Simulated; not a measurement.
# OH on the (0001) surface of wurtzite GaN (2x2 with 3 H on 4 top atoms; a constructed slab, bottom: 3 H on 4 bottom sites), one in a cell of 36 Å², started at the site 'top H #2'

Host crystal: wurtzite GaN, with a band gap (PBE, scalar-relativistic without spin-orbit coupling).

All values below come from r2SCAN, at the PBE geometry (plane waves to 500 eV, PAW).

Set-up: 48 atoms, 13.8 Å thick at the start with caps and adatoms under the adsorbate (thin: gaps and levels are the slab's own); mesh 4x4x1; 0.01 eV smearing; dipole correction on; single point; no symmetry held, on the structure that PBE left; spin-polarised, ending with about 1.0 μB a cell; orders that need a larger cell were not tried, no spin-orbit, no U, no dispersion correction. The program's check for a lower electronic state was not made. At the end it is bonded to Ga. In PBE it is, or lies within 0.03 eV of, the lowest of the starts that converged; the order may differ at this level.

| Property | Value |
|---|---|
| energy of the end state, in which the adsorbate took H from the surface, giving H2O, against H2O(g) − ½ H2(g) at the same level | 3.5 kJ/mol |
| gap of the slab on its k-mesh | 0.60 eV |
| highest filled level below the top vacuum level | 4.09 eV |
| change of the step from the bottom to the top vacuum level, against the clean slab | -1.32 eV |
| magnetic moment of the cell | 1.00 μB |
| caution | the clean host was not checked against rearrangement in a larger or rattled cell |
| note | in the relaxation the adsorbate left its starting site by 2.9 Å |

A negative adsorption energy means that the adsorbate is more stable on the surface than in its reference.
